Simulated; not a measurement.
## MoSe2 (1×1) on TaS2 (1×1), started at parallel, no shift (TaS2 trigonal-prismatic (1H); MoSe2 trigonal-prismatic (1H); facing Se atop S, which symmetry holds and which is mostly a maximum against sliding; layers strained to one cell)

Method: PBE+D3(BJ) (plane waves to 420 eV, PAW). Spin–orbit coupling is left out; the runs are not spin-polarised. Its k-point mesh 15×15×1, Fermi–Dirac width 0.05 eV. A dipole correction is on.

```
Item                                                                                                                         Value
----------------------------------------------------------------------------------------------------------------  ----------------
gap between facing atomic planes                                                                                            3.46 Å
step of the vacuum level across the stack (top less bottom)                                                               -0.70 eV
in-plane strain of MoSe2 against the same sheet relaxed alone                                                               +0.9 %
interaction energy of the frozen layers                                                                               -23.9 meV/Å²
interaction energy without the D3 term at this geometry                                                                +3.6 meV/Å²
work functions of the lower and upper faces                                                                       5.96 and 5.27 eV
electron and hole barriers of MoSe2, by shifting the isolated sheet's edges rigidly with the potential inside it  1.40 and 0.06 eV
work function of the free TaS2 face                                                                                        5.90 eV
electron barrier by the Schottky–Mott rule, from the layers frozen as in the stack                                         2.03 eV
```

```
CELL_PARAMETERS angstrom
      3.31285     0.00000     0.00000
     -1.65642     2.86901     0.00000
      0.00000     0.00000    27.58000
ATOMIC_POSITIONS crystal
  S  0.66667 0.33333 0.32009
  Ta 0.33333 0.66667 0.37703
  S  0.66667 0.33333 0.43360
  Se 0.66667 0.33333 0.55917
  Mo 0.33333 0.66667 0.61943
  Se 0.66667 0.33333 0.67980
```
